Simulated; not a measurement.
Starting structure for the (001) surface of beta Mo2N in its 1x1 cell (cut with top plane 2 Mo + N, bottom plane 2 Mo + N), each plane buckled in the ideal cut, with its Mo atoms 0.09 Å above and below its N.

```
CELL_PARAMETERS angstrom
      4.25346     0.00000     0.00000
      0.00000     4.25346     0.00000
      0.00000     0.00000    26.50000
ATOMIC_POSITIONS crystal
  Mo 0.00000 0.00000 0.30739
  N  0.00000 0.50000 0.31063
  Mo 0.50000 0.50000 0.31387
  Mo 0.50000 0.00000 0.38313
  N  0.00000 0.00000 0.38638
  Mo 0.00000 0.50000 0.38962
  Mo 0.50000 0.50000 0.45888
  N  0.50000 0.00000 0.46213
  Mo 0.00000 0.00000 0.46537
  Mo 0.00000 0.50000 0.53463
  N  0.50000 0.50000 0.53787
  Mo 0.50000 0.00000 0.54112
  Mo 0.00000 0.00000 0.61038
  N  0.00000 0.50000 0.61362
  Mo 0.50000 0.50000 0.61687
  Mo 0.50000 0.00000 0.68613
  N  0.00000 0.00000 0.68937
  Mo 0.00000 0.50000 0.69261
```

Calculation: PBE (plane waves to 420 eV, PAW).

Slab: 18 atoms, Mo12N6, 10.2 Å thick at the start (thin: gaps and levels are the slab's own); k 9x9x1, smearing 0.1 eV, dipole-corrected; all atoms relaxed; held to the start's symmetry, so lower structures may exist; no spin, no spin-orbit, no U.

Problem. Which atoms move most when this structure relaxes, how far, and what energy is gained?

Solution. the energy falls by 1.38 eV. Moves over a fifth of the largest (Å, atoms counted from 1):

| atom | Δx | Δy | Δz |
|---|---|---|---|
| N2 | 0.00 | 0.00 | -0.28 |
| N17 | 0.00 | 0.00 | 0.28 |
| Mo6 | 0.00 | 0.00 | -0.20 |
| Mo13 | 0.00 | 0.00 | 0.20 |
| Mo4 | 0.00 | 0.00 | -0.18 |
| Mo15 | 0.00 | 0.00 | 0.18 |
| N8 | 0.00 | 0.00 | -0.12 |
| N11 | 0.00 | 0.00 | 0.12 |
| Mo1 | 0.00 | 0.00 | 0.10 |
| Mo7 | 0.00 | 0.00 | 0.10 |
| Mo12 | 0.00 | 0.00 | -0.10 |
| Mo18 | 0.00 | 0.00 | -0.10 |
| Mo9 | 0.00 | 0.00 | 0.07 |
| Mo10 | 0.00 | 0.00 | -0.07 |

Path of the relaxation:

| step | E − E_final (eV) | largest force component (eV/Å) |
|---|---|---|
| 1 | 1.378 | 2.844 |
| 2 | 0.221 | 0.638 |
| 3 | 0.105 | 0.444 |
| 4 | 0.014 | 0.217 |
| 5 | 0.001 | 0.062 |
| 6 | 0.001 | 0.077 |
| 7 | 0.000 | 0.016 |
| 8 | 0.000 | 0.016 |
